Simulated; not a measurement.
# Cost and accuracy: intrinsic stacking-fault energy of Ni 3C with intrinsic stacking, 8 layers (started ferromagnetic), by k-point mesh

Single points on one relaxed geometry. Cost is the processor time of all runs that the value needs, as a ratio to the cheapest row; the runs were made on one class of machine, shared with other work, so the ratios are rough and given to one figure. Meshes are listed for each cell used.

Computed with PBE (plane waves to 420 eV, PAW). No spin–orbit coupling.

```
setting                           relative cost  intrinsic stacking-fault energy (mJ/m²)
--------------------------------  -------------  ---------------------------------------
9×9×5, 9×9×2, width 0.1 eV                    1                                      175
9×9×5, 9×9×2, width 0.05 eV                   1                                      179
9×9×5, 9×9×2, width 0.2 eV                    1                                      139
12×12×7, 12×12×3, width 0.1 eV                2                                      146
12×12×7, 12×12×3, width 0.05 eV               2                                      150
12×12×7, 12×12×3, width 0.2 eV                3                                      116
15×15×9, 15×15×3, width 0.1 eV                3                                      152
15×15×9, 15×15×3, width 0.05 eV               3                                      161
15×15×9, 15×15×3, width 0.2 eV                3                                      117
21×21×12, 21×21×5, width 0.1 eV               8                                      152
21×21×12, 21×21×5, width 0.05 eV              8                                      159
21×21×12, 21×21×5, width 0.2 eV              10                                      118
27×27×16, 27×27×6, width 0.1 eV              20                                      150
27×27×16, 27×27×6, width 0.05 eV             20                                      156
27×27×16, 27×27×6, width 0.2 eV              20                                      118
33×33×20, 33×33×7, width 0.05 eV             30                                      155
33×33×20, 33×33×7, width 0.1 eV              30                                      150
33×33×20, 33×33×7, width 0.2 eV              30                                      118
```

The reference row is 33×33×20, 33×33×7, width 0.1 eV. With nothing dearer than 15×15×9, 15×15×3, width 0.2 eV allowed, 12×12×7, 12×12×3, width 0.05 eV comes closest, but by chance: its coarse mesh lowers the value while its narrower width raises it. At that same width the densest mesh gives 155 mJ/m², so the reference row itself still depends on the width.
